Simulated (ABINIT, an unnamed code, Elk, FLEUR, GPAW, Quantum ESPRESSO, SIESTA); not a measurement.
**Code comparison for AlNi3 (Pm-3m, 4 atoms in the cell)**

Self-consistent single point, at a second geometry (lattice scaled by 0.98). First geometry:

```
AlNi3
1.0
    3.52869     0.00000     0.00000
    0.00000     3.52869     0.00000
    0.00000     0.00000     3.52869
Al Ni
1 3
Cartesian
  0.00000   0.00000   0.00000
  0.00000   1.76434   1.76434
  1.76434   0.00000   1.76434
  1.76434   1.76434   0.00000
```
Moments meant for the start (each program seeds them in its own way; μB, in the order of the atoms Al Ni Ni Ni): 0.0 2.0 2.0 2.0.

Shared settings, as the unnamed code writes them: kpoints.mp_grid.grid = 8 8 8; scf.occupations.method = gaussian; scf.occupations.width = 0.1 eV. Potentials and cutoffs stand in the table.

```csv
code,model,ΔF from the first geometry (meV/atom),pressure (GPa),size of the net moment (μB/atom),cutoff
ABINIT,"PBE, PAW (JTH v2.0 PBE PAW)",56.8,10.84,0.17,30 Ha
GPAW,"PBE, GPAW PAW datasets PBE (gpaw-data 1.0.1)",61.4,23.32,0.17,850 eV
SIESTA,"GGA PBE, numerical atomic orbitals DZP, PseudoDojo PBE standard norm-conserving potentials (rewritten from UPF to PSML)",55.5,20.89,0.17,grid 300 Ry
FLEUR,"PBE, all-electron FLAPW (FLEUR), scalar-relativistic valence",–,–,0.17,Kmax 4.6 1/bohr
Elk,"PBE, all-electron FP-LAPW, Elk's shipped species files, default APW+lo basis",–,–,0.17,rgkmax 7
Quantum ESPRESSO,"PBE, PSlibrary PAW (PBE) pseudopotentials",55.9,20.63,0.17,50 Ry
unnamed code,"PBE, PAW files",53.2,20.73,0.17,default
```

For ABINIT (by 10.7 GPa) and Quantum ESPRESSO (by 1.0 GPa) the energy change implies a higher mean pressure, against the two pressures, than for the other programs: a sign of finite-basis (Pulay) stress.

A dash marks a value that a program does not give, or that is left out as unsure.

In every program the net moment ends at a small part of its start: in PBE, AlNi3 is a weak itinerant ferromagnet.

The spread over the programs that give each value: ΔF from the first geometry within 8.2 meV/atom; pressure within 12.48 GPa; size of the net moment within 0.00 μB/atom.

SIESTA uses small atom-centred bases, whose incompleteness enters pressures, forces and empty levels differently from a plane-wave cutoff. FLEUR and Elk treat all electrons, but the usual bases taken here (sphere radii, linearisation, local orbitals, empty states) were not tested for convergence, so the values are no reference for the others. The unnamed code's pressure is given at a fixed set of plane waves, as the other plane-wave codes print theirs; with its correction for the finite basis it is 20.83 GPa. In the pressure, ABINIT (by 9.84) and GPAW (by 2.64) lie more than 1 GPa from the median of the plane-wave programs.

The starting cell comes from a database of computed structures (which also holds hypothetical and non-ambient phases and stackings), without a prior relaxation at this level. Its lattice was rescaled by a random factor within 2.5 % of one. For this run, on top of that: lattice scaled by 0.98.

Keys are those of the unnamed code.
